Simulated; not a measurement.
## Fermi-surface data of FeNi$_{3}$ (Pm-3m)

```
FeNi3
1.0
    3.48881     0.00000     0.00000
    0.00000     3.48881     0.00000
    0.00000     0.00000     3.48881
Fe Ni
1 3
Direct
  0.00000   0.00000   0.00000
  0.00000   0.50000   0.50000
  0.50000   0.00000   0.50000
  0.50000   0.50000   0.00000
```
The run started spin-polarised and ended ferromagnetic, with a total moment of 4.76 μB per cell.

Calculation: PBEsol, rigid bands (plane waves, PAW, scalar-relativistic). Cell: cell and atoms relaxed with PBEsol.

```
Quantity                                                                    Result
-----------------------------------------------  ---------------------------------
density of states at the Fermi level             3.18 states/(eV·cell), both spins
bare Sommerfeld coefficient                              1.87 mJ/(mol of atoms·K²)
Drude plasma energy                                                         6.0 eV
root-mean-square Fermi velocity                                          4.3e5 m/s
resistivity times τ                                              13.7 ×10⁻²² Ω·m·s
spin polarisation of the density of states                                   -0.60
spin polarisation of the conductivity (equal τ)                               0.65
```

A metal at this level (no band gap); rigid bands, thermally averaged at 300 K, both spins. The ferromagnetic order is imposed at its 0 K moment, whatever the Curie temperature. Spin-orbit coupling is left out. τ is one relaxation time for all states.
